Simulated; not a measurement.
# zinc-blende BN: the defect N interstitial started as a split pair with N

These are PBE, PAW (plane waves to 420 eV) values and carry that method's errors. A 2×2×2 supercell of 64 sites was used; the energies come from a 2×2×2 shifted sampling of its zone. Site at the start: split with N. Finite-size correction: monopole term and site-potential alignment. Dielectric constants: PBE linear response of the host. Host gap at this level: 4.46 eV. These values are not converged in cell size to better than tenths of an eV. Levels are measured in PBE's own, too narrow, gap. Spin–orbit coupling is left out. Each state is the lowest found from its start.

Formation energies E_f are given with the Fermi level at the valence-band maximum. Chemical conditions: B-rich (Δμ(N) = -2.35 eV; only phases computed here count, gases as isolated molecules at 0 K); N-rich (Δμ(N) = 0.00 eV; only phases computed here count, gases as isolated molecules at 0 K). Reference phases: N: N2 molecule in a box.

The name describes the start; the neighbours show where the added atom ended.

```tsv
charge	moment (μB)	largest move off a lattice site (Å)	neighbours of the added atom at the end (Å)	image correction with alignment (eV)	E_f, B-rich (eV)	E_f, N-rich (eV)	above the lowest spin state (eV)
+3*	0.0	0.31	N 1.16, B 1.59, B 1.60	–	–	–	0.00
+3†	not spin-polarised	0.31	N 1.16, B 1.60, B 1.60	3.53	–	–	0.00
+2*	1.0	0.27	N 1.21, B 1.53, B 1.53	–	–	–	0.00
+1	2.0	0.24	N 1.25, B 1.49, B 1.49	0.61	10.34	7.99	0.00
+1	not spin-polarised	0.25	N 1.24, B 1.48, B 1.48	0.59	10.64	8.29	0.29
0	1.0	0.23	N 1.27, B 1.44, B 1.44	0.00	11.38	9.03	0.00
−1	not spin-polarised	0.21	N 1.31, B 1.40, B 1.40	0.12	14.00	11.66	0.00
```

* At charges +2 and +3 the runs show holes at the valence-band edge. The N–N bond still shortens and the moment falls with each electron removed, so the pair itself loses charge too. With defect and band states mixed like this, this cell gives these charges no reliable level.

† The same zero-moment state as in the row above, run without spin polarisation. It has a level close to a band edge or past it, so it gets no formation energy either.

Starting moments that weren't kept: charge +3 began with 2 μB and ended with 0.0.

Transition levels above the valence-band maximum: ε(+1/0) = 1.04 eV; ε(0/−1) = 2.62 eV. On the lower envelope of the bound states, inside the gap: (+1/0) at 1.04 eV; (0/−1) at 2.62 eV.

Flagged in the runs: a doubtful potential alignment.
